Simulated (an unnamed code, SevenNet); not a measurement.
## Li2O2 (P6₃/mmc, No. 194): volume per atom by level of theory

No measured value is used here.

| level (code) | value (Å³/atom) |
|---|---|
| SevenNet-0 (SevenNet) | … |
| LDA (unnamed code) | 7.51 |
| PBE (unnamed code) | 8.32 |
| PBEsol (unnamed code) | … |
| PBE-D3(BJ) (unnamed code) | 7.87 |
| PBE-D4 (unnamed code) | 8.12 |
| r²SCAN (unnamed code) | … |
| r²SCAN-D4 (unnamed code) | 7.89 |
| r²SCAN+rVV10 (unnamed code) | 7.87 |

What belongs in the gaps?


- SevenNet-0 (SevenNet), value (Å³/atom): 8.43
- PBEsol (unnamed code), value (Å³/atom): 7.99
- r²SCAN (unnamed code), value (Å³/atom): 7.96

SevenNet-0, LDA, PBE, PBEsol, PBE-D3(BJ), PBE-D4, r²SCAN, r²SCAN-D4, r²SCAN+rVV10: the relaxation could not lower the start's symmetry, so the cell can be a saddle point above a distorted one. The unnamed code's density-functional and Hartree–Fock values are scalar-relativistic unless marked +SOC, with PAW data made under PBE.

Machine-learned potentials (SevenNet-0) are trained on DFT data, which may include these solids.
